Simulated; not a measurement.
NaNbO₃ (P4/mbm), PBEsol, rigid bands run with an electronic-structure code: N_c = 4.80e19 cm⁻³ at 300 K and an electron conductivity mass of 0.278 mₑ along z (a = (5.48, 0.00, 0.00) Å; b = (0.00, 5.48, 0.00) Å; c = (0.00, 0.00, 3.95) Å).

For 1e16 electrons per cm³ at 300 K, place the Fermi level, estimate the Seebeck coefficient of a parabolic band with constant τ, and give mobility and conductivity for τ = 20 fs.

The level lies k_BT ln(N_c/n) = 0.219 eV below the conduction-band minimum. S ≈ −(k_B/e)[ln(N_c/n) + 5/2] = -946 μV/K, against -950 μV/K from the full bands (mean over directions). μ = eτ/m = 127 cm²/(V·s) and σ = neμ = 0.203 S/cm. τ is assumed, not computed.

Band transport and this doping are assumed; polarons and phonon drag are left out. Spin-orbit coupling is left out.

Formula and space group known from diffraction (Crystallography Open Database), not checked to be the room-temperature form: NaNbO3 (P4/mbm).
